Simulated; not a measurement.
A frame of ab initio MD of a melt of hafnia (Hf28O55) on one leg of its quench (1788 K at the leg's start), 982 fs into this leg, kinetic temperature 1670 K, at a set volume. The leg lasts 1.0 ps and starts with fresh velocities, so the frame isn't in equilibrium. It is a model cell: composition and starting density were chosen by hand, and all elements were melted together. Formal charges leave 2 electrons over.

```
Hf28O55
1.0
   10.10927     0.00000     0.00000
    0.00000    10.10927     0.00000
    0.00000     0.00000    10.10927
Hf O
28 55
Direct
  0.84134   0.10705   0.93563
  0.28472   0.80145   0.74304
  0.31525   0.28709   0.05278
  0.13321   0.60983   0.19572
  0.04020   0.56656   0.54545
  0.14267   0.95421   0.02191
  0.53050   0.18948   0.28745
  0.07615   0.28836   0.77108
  0.33753   0.66960   0.44067
  0.16118   0.32560   0.32255
  0.35253   0.42734   0.74330
  0.39166   0.71298   0.00373
  0.60400   0.49261   0.54402
  0.61401   0.34243   0.91749
  0.91135   0.39254   0.06929
  0.68362   0.14623   0.59297
  0.64610   0.82646   0.71560
  0.14216   0.95513   0.34732
  0.28767   0.11381   0.56960
  0.62377   0.54352   0.20643
  0.93549   0.62323   0.84250
  0.51490   0.88089   0.34165
  0.81149   0.76327   0.43442
  0.69217   0.85539   0.05006
  0.45793   0.02040   0.89843
  0.84967   0.05457   0.25980
  0.99233   0.92031   0.67762
  0.82432   0.35634   0.38108
  0.80709   0.49329   0.21524
  0.26590   0.09374   0.03839
  0.60710   0.67600   0.05929
  0.43896   0.81484   0.55945
  0.45636   0.91094   0.06623
  0.15184   0.77796   0.12754
  0.20275   0.63827   0.58789
  0.74861   0.76686   0.23468
  0.71985   0.20937   0.80749
  0.23624   0.31566   0.62476
  0.66197   0.01472   0.90655
  0.33971   0.60291   0.16946
  0.97165   0.47874   0.71395
  0.64152   0.99922   0.22973
  0.12113   0.40502   0.12228
  0.87767   0.96594   0.09012
  0.74779   0.33410   0.56920
  0.98125   0.56855   0.02981
  0.16371   0.14679   0.42117
  0.59308   0.37970   0.33017
  0.02360   0.65521   0.36145
  0.50661   0.20358   0.54079
  0.07529   0.06198   0.20147
  0.66669   0.65696   0.62768
  0.80548   0.98100   0.67068
  0.04223   0.11954   0.64944
  0.93636   0.92357   0.38596
  0.66864   0.88067   0.47848
  0.99884   0.40760   0.44260
  0.51676   0.21108   0.09608
  0.73590   0.15580   0.40011
  0.39818   0.48741   0.55917
  0.23235   0.35488   0.88341
  0.29752   0.59663   0.81950
  0.40374   0.04621   0.38112
  0.78499   0.21311   0.10653
  0.41530   0.22936   0.86399
  0.00058   0.00554   0.88106
  0.31771   0.83212   0.31583
  0.32876   0.29262   0.23682
  0.18122   0.90821   0.53829
  0.91082   0.73157   0.60679
  0.77308   0.55262   0.43372
  0.53566   0.02887   0.70737
  0.48667   0.79521   0.82852
  0.52604   0.62356   0.37594
  0.80243   0.76848   0.87809
  0.47444   0.42100   0.03123
  0.26819   0.01131   0.76910
  0.77220   0.48863   0.93404
  0.96325   0.25701   0.26047
  0.98313   0.25293   0.93358
  0.07332   0.77091   0.79204
  0.23203   0.51048   0.36364
  0.56792   0.44099   0.74178
```

These are PBE, scalar-relativistic without spin-orbit coupling (plane waves to 420 eV, PAW) values and carry that method's errors. Sampling: the zone centre alone; Fermi-Dirac width 0.1 eV; no spin polarisation.

**Question.** List the forces that the calculation returns.

**Answer.** 
```csv
atom,Fx,Fy,Fz
Hf1,-1.62,-0.07,-0.08
Hf2,-0.12,-0.68,-2.22
Hf3,2.03,0.31,-3.91
Hf4,-0.07,-3.11,0.55
Hf5,-2.17,1.09,-2.30
Hf6,-1.75,-0.57,-1.11
Hf7,-0.46,0.48,0.13
Hf8,0.40,-0.22,-2.89
Hf9,0.79,-1.99,1.02
Hf10,-2.74,0.34,0.35
Hf11,4.40,-0.11,-0.50
Hf12,0.08,-0.85,1.37
Hf13,-0.75,-0.95,0.82
Hf14,0.00,0.55,-1.84
Hf15,-0.22,-1.36,1.40
Hf16,-1.81,-0.47,3.58
Hf17,0.09,1.94,-1.64
Hf18,1.05,-1.20,0.12
Hf19,2.15,-0.24,1.99
Hf20,-1.56,1.25,1.17
Hf21,-2.01,1.48,2.49
Hf22,-0.01,0.16,1.23
Hf23,0.26,-3.07,-2.19
Hf24,0.61,-0.43,1.11
Hf25,-1.63,3.26,-1.89
Hf26,1.06,2.12,-0.79
Hf27,0.60,2.09,0.56
Hf28,-1.06,0.55,-0.41
O29,1.11,-2.12,-1.30
O30,0.89,0.10,-0.56
O31,-2.35,0.31,-1.23
O32,-1.16,-1.14,0.20
O33,1.39,-2.83,0.99
O34,-0.25,4.45,-1.92
O35,2.05,2.10,1.50
O36,-0.66,-0.01,0.72
O37,1.11,1.13,-0.53
O38,-1.41,-2.12,0.11
O39,0.05,-3.46,3.03
O40,-0.13,1.18,-1.79
O41,1.28,-2.10,0.88
O42,-0.28,0.47,0.05
O43,0.67,-0.74,1.89
O44,-1.90,-1.62,-1.31
O45,0.10,0.83,-0.19
O46,1.90,2.92,-1.20
O47,0.50,-0.34,-0.05
O48,0.56,-0.67,-0.19
O49,-0.32,1.51,-0.45
O50,-1.53,0.57,-0.93
O51,0.38,-1.78,-1.24
O52,-0.16,0.99,0.77
O53,-0.19,-0.59,0.09
O54,0.63,1.37,1.13
O55,0.85,0.29,0.53
O56,-1.17,1.07,0.29
O57,1.67,-1.08,0.91
O58,0.32,-1.94,0.14
O59,0.51,0.15,-1.68
O60,1.53,1.57,-0.89
O61,-4.76,0.23,-0.78
O62,0.84,2.97,1.94
O63,0.86,0.41,-0.49
O64,-0.26,0.43,-1.65
O65,2.47,-0.38,-0.32
O66,1.26,-1.18,-0.73
O67,-0.85,-0.92,0.19
O68,1.67,-1.14,4.31
O69,-0.89,0.64,1.76
O70,1.48,-0.10,0.22
O71,0.27,0.60,0.46
O72,0.44,-1.64,-0.52
O73,-0.62,0.05,0.48
O74,0.28,1.54,-1.02
O75,-1.64,0.77,-0.36
O76,0.26,3.04,0.13
O77,0.71,-1.19,-0.77
O78,0.15,-2.44,0.33
O79,-1.07,0.32,0.41
O80,-0.33,0.97,0.42
O81,1.11,-0.18,0.62
O82,-1.58,-0.61,-0.13
O83,-1.30,-0.95,1.65
```
(forces in eV/Å)
